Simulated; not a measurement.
A periodic model of amorphous C128:

```
C
1.0
   10.29620    -0.11526    -0.16437
   -0.11529    10.33225     0.14366
   -0.16430     0.14363     9.95306
C
128
Direct
  0.89442   0.66218   0.89237
  0.07892   0.96682   0.94445
  0.67962   0.54995   0.29747
  0.83351   0.36223   0.24658
  0.39343   0.21056   0.87205
  0.89815   0.45881   0.78931
  0.15938   0.18358   0.04775
  0.15947   0.17103   0.19666
  0.33012   0.54406   0.66151
  0.63414   0.41344   0.49115
  0.40724   0.57018   0.15676
  0.98593   0.65197   0.42628
  0.83238   0.51883   0.26824
  0.89638   0.08265   0.49885
  0.34650   0.89072   0.52560
  0.61648   0.43525   0.22423
  0.40117   0.38460   0.54043
  0.93352   0.88808   0.13199
  0.20059   0.30881   0.01062
  0.29968   0.71811   0.33377
  0.45306   0.20795   0.10809
  0.58528   0.93254   0.57154
  0.53821   0.46565   0.75342
  0.70970   0.94262   0.28311
  0.65095   0.40352   0.79627
  0.38037   0.29989   0.78794
  0.10155   0.63650   0.22614
  0.67148   0.02319   0.64305
  0.43916   0.11195   0.53394
  0.74319   0.97497   0.76012
  0.48854   0.01545   0.23955
  0.37517   0.53444   0.50175
  0.11174   0.57034   0.77297
  0.52801   0.32881   0.51338
  0.16152   0.51182   0.89427
  0.04962   0.88913   0.69882
  0.12045   0.09925   0.93741
  0.32007   0.88496   0.75788
  0.25595   0.92455   0.63725
  0.96246   0.34979   0.72175
  0.06879   0.10205   0.68694
  0.29867   0.38388   0.08012
  0.40984   0.41104   0.69861
  0.45659   0.97966   0.54840
  0.76745   0.10486   0.45815
  0.51437   0.75234   0.42570
  0.83905   0.86580   0.99981
  0.80773   0.84533   0.34418
  0.60997   0.53584   0.42866
  0.02642   0.73084   0.30738
  0.42222   0.34124   0.11683
  0.83822   0.60806   0.13623
  0.94854   0.13121   0.62643
  0.24471   0.09804   0.27387
  0.10739   0.03080   0.46078
  0.02523   0.88984   0.83648
  0.07169   0.28081   0.25243
  0.93575   0.26354   0.24512
  0.89793   0.81295   0.86823
  0.50354   0.60473   0.45978
  0.15282   0.37368   0.89378
  0.63117   0.66311   0.85583
  0.80602   0.85622   0.74582
  0.90652   0.54284   0.39950
  0.18415   0.52607   0.66188
  0.21960   0.08699   0.41641
  0.48487   0.83004   0.87689
  0.06674   0.60947   0.08648
  0.97766   0.05242   0.39572
  0.03038   0.71197   0.53722
  0.34802   0.00767   0.22892
  0.72432   0.68843   0.12055
  0.57974   0.90905   0.25051
  0.53767   0.14330   0.20715
  0.07558   0.29974   0.80480
  0.41361   0.69048   0.22511
  0.38178   0.92479   0.88334
  0.27151   0.58283   0.39089
  0.71180   0.79711   0.02718
  0.12376   0.44948   0.56569
  0.66019   0.27431   0.82591
  0.17246   0.56724   0.02439
  0.70223   0.32262   0.23109
  0.06996   0.89954   0.07829
  0.40250   0.13451   0.99543
  0.09728   0.16499   0.81096
  0.97245   0.57283   0.80378
  0.97857   0.80011   0.61198
  0.66052   0.18889   0.24288
  0.75745   0.05367   0.88039
  0.76243   0.81271   0.48815
  0.12963   0.99223   0.61922
  0.67905   0.15135   0.56636
  0.89488   0.11117   0.25379
  0.70464   0.17254   0.87061
  0.16705   0.52935   0.31363
  0.98828   0.42152   0.58724
  0.17431   0.36331   0.46720
  0.62040   0.82470   0.50587
  0.49487   0.45079   0.16788
  0.76762   0.26145   0.60266
  0.82372   0.00955   0.99940
  0.91879   0.82045   0.26764
  0.88441   0.23823   0.66919
  0.30403   0.93494   0.11611
  0.75049   0.08892   0.30763
  0.54613   0.19923   0.53401
  0.29067   0.29222   0.50448
  0.18087   0.86077   0.14370
  0.13105   0.39197   0.33192
  0.64705   0.67328   0.22846
  0.17387   0.76300   0.25981
  0.52983   0.59470   0.78295
  0.88481   0.02797   0.12656
  0.75475   0.60835   0.86021
  0.75916   0.37997   0.52924
  0.93421   0.62203   0.04161
  0.31433   0.16311   0.49735
  0.76579   0.48171   0.81830
  0.37448   0.79924   0.43388
  0.40369   0.77286   0.76717
  0.36038   0.99887   0.00004
  0.40769   0.64592   0.73792
  0.54137   0.75982   0.27017
  0.88153   0.44968   0.50513
  0.83761   0.81696   0.61006
  0.29019   0.51963   0.09451
  0.60244   0.78013   0.92493
```

Method: PBE-D3(BJ), scalar-relativistic without spin-orbit coupling (plane waves to 420 eV, PAW). Neutral PBE cell, which sets geometry, pressure and energy: sampling: a 2×2×2 Γ-centred mesh; Fermi-Dirac width 0.01 eV; collinear spin, started from moments on atoms. In the spin-polarised cell the level spacing at the Fermi energy can part levels of unlike spin.

The cell was made by melting and quenching with the CHGNet potential and then relaxed with DFT. The hot cell started wider than the set density and was brought back towards it in steps. It is the lowest in DFT energy of 4 quenches. It is a model cell: composition and starting density were chosen by hand, and all elements were melted together. The geometry includes D3(BJ) dispersion. Its density started from a set value of 3.27 and ended at 2.41 g/cm³. The simulated quench (nominally 820 K/ps over its main leg) is rapid and tends to freeze in more defects than a deposited or slowly cooled glass has. One small periodic cell is one sample of the glass; other quenches scatter about these values. Volume and shape were free in the relaxation.

**Question.** Give the energy against reference phases and the spacing of the highest filled and lowest empty levels.

**Answer.** 
The largest force and stress component on the 2×2×2 mesh (the relaxation ran on one k-point at (1/4, 1/4, 1/4)) is 0.28 eV/Å and 0.2 GPa. The energy relative to graphite (lowest mix at this level among the phases computed, not always the ambient ones) comes out as 0.693 eV/atom and the level spacing at the Fermi energy on a 2×2×2 Γ-centred mesh (PBE) is within the smearing (under twice its width). The net moment is 0.22 μB (unpaired spins of both signs, a broken-symmetry state).

**Question.** At PBE and the zone centre, how localised are the states just below and above the Fermi level (participation number: the atoms over which a state spreads)?

**Answer.** These states are from a run on the zone centre alone, whose spins differ from those on the 2×2×2 mesh (absolute moment 3.5 μB against 1.7 μB). The highest filled state is spread over 47.8 atoms' worth, largest on C35, with weights by element (charge in smoothed Voronoi cells) C 1.00. The lowest empty state is spread over 48.8 atoms' worth, largest on C2, with weights by element (charge in smoothed Voronoi cells) C 1.00.

On the 2×2×2 mesh the levels at the Fermi energy are partly filled, while the run on the zone centre alone has a spacing of 0.12 eV. A closed spacing in one fast-quenched cell at PBE doesn't show the material to be a metal.

Neighbours within C-C 1.80 Å count as bonded.

A PBE run started with 1 μB on atoms that lack a bond or may hold spare charge kept moments and lay lower, so the cell was relaxed again with them.
